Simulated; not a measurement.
Habitual settings against a tight run: ZrW2 (Fd-3m, 6 atoms in the cell)

Self-consistent single point.

```yaml
crystal:
  lattice:
    - [0.00000, 3.89183, 3.89183]
    - [3.89183, 0.00000, 3.89183]
    - [3.89183, 3.89183, 0.00000]
  atoms:
    - { symbol: Zr, position: [0.75000, 0.75000, 0.75000] }
    - { symbol: Zr, position: [0.50000, 0.50000, 0.50000] }
    - { symbol: W, position: [0.12500, 0.62500, 0.12500] }
    - { symbol: W, position: [0.12500, 0.12500, 0.12500] }
    - { symbol: W, position: [0.62500, 0.12500, 0.12500] }
    - { symbol: W, position: [0.12500, 0.12500, 0.62500] }
```

Computed with PBEsol, default PAW files made with PBE (plane waves).

Base settings: basis.ecutwfc = 420 eV; kpoints.mp_grid.grid = 7 7 7; hamiltonian.xc = pbesol; hamiltonian.pseudopotentials = {kind: paw} (the program's default PAW files); scf.occupations.method = fermi_dirac; scf.occupations.width = 0.1 eV.

Tight run (finer mesh or higher cutoff; not a proven limit): basis.ecutwfc: 420 eV → 590 eV; kpoints.mp_grid.grid: 7 7 7 → 10 10 10; scf.convergence.dr2_threshold: default (1e-07 eV) → 1e-09 eV. It gave Fermi level (on the code's own zero) 16.82 eV; pressure -15.41 GPa.

Quick runs, as changes from the base:
- A: the base itself
- B: basis.ecutwfc: 420 eV → 335 eV; kpoints.mp_grid.grid: 7 7 7 → 6 6 6; scf.convergence.dr2_threshold: default (1e-07 eV) → 0.001 eV
- C: basis.ecutwfc: 420 eV → 250 eV; kpoints.mp_grid.grid: 7 7 7 → 3 3 3; scf.convergence.dr2_threshold: default (1e-07 eV) → 0.0001 eV

Energies are extrapolated to zero smearing width, which holds to low order in the width alone.

The count of work is k-points × plane waves × bands × iterations; it is no time. 

Pressures in the table are the program's without its Pulay estimate, at a fixed set of plane waves; the tight run's value above holds the estimate.

The starting cell comes from a database of computed structures (which also holds hypothetical and non-ambient phases and stackings), without a prior relaxation at this level. Its lattice was rescaled by a random factor within 2.5 % of one. Spin polarisation is off. In the base run, with a pressure of about -15 GPa the cell is away from its equilibrium volume at this level.

```tsv
run	energy less tight (meV/atom)	pressure less tight (GPa)	count of work / tight
A	-0.9	-0.03	0.22
B	8.1	-0.49	0.12
C	440.2	-22.74	0.020
```

Among the runs at the tight run's level, the energy misses run from 0.9 to 440.2 meV/atom.

Left out of this page: 2 runs of the series unsound by tests on forces, stress, charge or solver warnings; 1 run of the series with a known weakness of the program.

Keys are those of the program.
